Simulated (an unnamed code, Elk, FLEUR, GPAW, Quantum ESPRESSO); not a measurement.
## MnO2 (Pnnm, 6 atoms in the cell) computed with different codes at matched settings

Self-consistent single point.

```yaml
crystal:
  lattice:
    - [4.33058, 0.00000, 0.00000]
    - [0.00000, 4.46231, 0.00000]
    - [0.00000, 0.00000, 2.86248]
  atoms:
    - { symbol: Mn, position: [0.00000, 0.00000, 0.00000], spin: 4.0 }
    - { symbol: Mn, position: [0.50000, 0.50000, 0.50000], spin: 4.0 }
    - { symbol: O, position: [0.78601, 0.17704, 0.50000] }
    - { symbol: O, position: [0.21399, 0.82296, 0.50000] }
    - { symbol: O, position: [0.28601, 0.32296, 0.00000] }
    - { symbol: O, position: [0.71399, 0.67704, 0.00000] }
```
(The spins are starting values, not results.)

All programs got the same cell, k-point mesh and kind of occupations, and the same ferromagnetic start, set in Elk by fields on the Mn atoms and in the others by starting moments (in the unnamed code's words: kpoints.mp_grid.grid = 4 4 5; magnetization.spin_polarized = true; scf.occupations.method = fermi_dirac; scf.occupations.width = 0.05 eV); potentials, basis and cutoffs are each program's usual ones.

```csv
code,model,largest force (eV/Å),size of the net moment (μB/atom),cutoff
unnamed code,"PBEsol, PAW files made with PBE",0.052,1.00,default
FLEUR,"PBEsol, all-electron FLAPW (FLEUR), scalar-relativistic valence",0.101,1.00,Kmax 4.7 1/bohr
Elk,"PBEsol, all-electron FP-LAPW, Elk's shipped species files, APW+lo basis with extra local orbitals",–,0.99,rgkmax 7.5
Quantum ESPRESSO,"PBEsol, PseudoDojo standard norm-conserving (PBESOL) pseudopotentials",0.076,1.00,100 Ry
GPAW,"PBEsol, GPAW PAW datasets PBEsol (made by gpaw-setup)",0.049,0.99,950 eV
```

A dash marks a value that a program does not give, or that is left out as unsure.

The spread over the programs that give each value: largest force within 0.052 eV/Å; size of the net moment within 0.01 μB/atom.

The starting cell comes from a database of computed structures (which also holds hypothetical and non-ambient phases and stackings), without a prior relaxation at this level. On the unnamed code's run: The magnetic order is the one reached from the typed start; others were not searched systematically. The program warned that, by what it read of turns of the moments, another magnetic order lies lower.

Question: Why do the programs differ, and what cannot be compared?

Answer: Differences of this kind can come from the potentials, where these differ, and from what each basis and cutoff leave unconverged. The zero of total energies and Fermi levels follows the potentials and each program's conventions, so they are not compared here. FLEUR and Elk treat all electrons, but the usual bases taken here (sphere radii, linearisation, local orbitals, empty states) were not tested for convergence, so the values are no reference for the others. Site moments depend on each program's spheres or projections; the total moment of the cell does not.

Left out of this page: ABINIT (stopped by limits of time or memory).

The unnamed code is a quantum-chemistry and plane-wave program.

Keys are those of the unnamed code.
